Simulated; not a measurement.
Results of PBEsol (PAW) for Rh (P6₃/mmc, No. 194; start mp-1186916; another form than the element's usual one).

The run printed, among other lines:

```
Relaxation: its limit of steps is 80 (relax.max_steps)
Crystal: 4 atoms, lattice volume = 53.023 Å³
Basis set: ecut = 520 eV, 1389 PW (Γ), exchange–correlation on 40×40×144 points (8 copies of the dense FFT grid, shifted against one another)
Bands: 41, of which v1, the nominal top of the filled ones, is band 34 counted from 1 (33 counted from 0)
Symmetry: 24 space group operations
Space group: P63/mmc (ITA 194), of the structure as read, at distance tolerance 3.8e-5 Å
k-points: 244 of 3456
Initial density: superposition of atomic densities (chi_scale 0.1, normalization cell)
Functional: x = pbesol(κ = 0.804, μ = 0.12345679012345678), c = pbesol(β = 0.046)
SCF iter   1: F=—  HF=-25357.389541 eV  |F-HF|=—  |Δ(HF+E_count)|=         —  Δρ=1.21e-1  dr2=7.22e0
SCF iter   2: F=—  HF=-25355.515820 eV  |F-HF|=—  |Δ(HF+E_count)|=    1.87e0  Δρ=5.58e-2  dr2=1.48e0
  ...
SCF 1 converged in 7 iterations: F = -25355.090416 eV  dr2 = 8.25e-8
Crystal: 4 atoms, lattice volume = 53.023 Å³
Initial density: handed on by an earlier stage of this run
SCF iter   8: F=-25355.090417 eV  HF=-25355.090417 eV  |F-HF|=7.28e-12  |Δ(HF+E_count)|=    0.00e0  Δρ=4.50e-10  dr2=7.11e-17
SCF iter   9: F=-25355.090417 eV  HF=-25355.090417 eV  |F-HF|=0.00e0  |Δ(HF+E_count)|=    0.00e0  Δρ=1.27e-10  dr2=4.81e-18
SCF 2 converged in 9 iterations: F = -25355.090417 eV  dr2 = 4.81e-18
SCF converged after 9 iterations
Free energy (F): -25355.090417 eV
Internal energy: -25355.047602 eV  (E = F + TS)
E sigma→0 (E₀):  -25355.069009 eV
Fermi energy:    23.366224 eV
--- Forces (eV/Å), atoms counted from 1 ---
  atom   1  Rh    -0.00000000     0.00000000     0.00000000
  atom   2  Rh    -0.00000000     0.00000000    -0.00000000
  atom   3  Rh    -0.00000000     0.00000000     0.00000000
  atom   4  Rh     0.00000000    -0.00000000     0.00000000
--- Stress (GPa, compression-positive) ---
        6.260051       0.000000       0.000000
        0.000000       6.260051       0.000000
        0.000000       0.000000       6.274696
  P = ⅓ Tr σ = 6.2649 GPa (62.649 kbar)
```

### Question
Write an input file that produces this run.

### Answer
Several could match; the one computed here: 
Input:
```yaml
crystal:
  lattice:
    - [2.6575236393, 0.0, 0.0]
    - [-1.3287618197, 2.3014829828, 0.0]
    - [0.0, 0.0, 8.6692419737]
  atoms:
    - { symbol: Rh, position: [0.0, 0.0, 0.0] }
    - { symbol: Rh, position: [0.0, 0.0, 0.5] }
    - { symbol: Rh, position: [0.3333333333, 0.6666666667, 0.25] }
    - { symbol: Rh, position: [0.6666666667, 0.3333333333, 0.75] }
basis:
  ecutwfc: 520
  ecutrho_ratio: 4
  xc_grid: 2
kpoints:
  mp_grid: { grid: [24, 24, 6] }
hamiltonian:
  xc: pbesol
  dispersion: none
  pseudopotentials: { paw: { folder: ./paw }, kind: paw }
scf:
  occupations: { method: fermi_dirac, width: 0.05 }
output:
  forces: true
  stress: true
  eigenvalues: true
relax:
  f_tol: 0.004
  escape_saddle: false
  max_steps: 80
  cell: { stress_tol: 0.02, fix: [volume] }
```

The cell is one volume of an energy–volume scan, off the minimum.

The PAW data were made under PBE.

Note: the run has no spin polarisation, so it can have missed a magnetic state. Note: the relaxation could not lower the start's symmetry, so the cell can be a saddle point above a distorted one.

It cost about 60 core-seconds (a rough figure) of CPU time.

A start named mp-… is a Materials Project structure, which can be a computed phase never made.
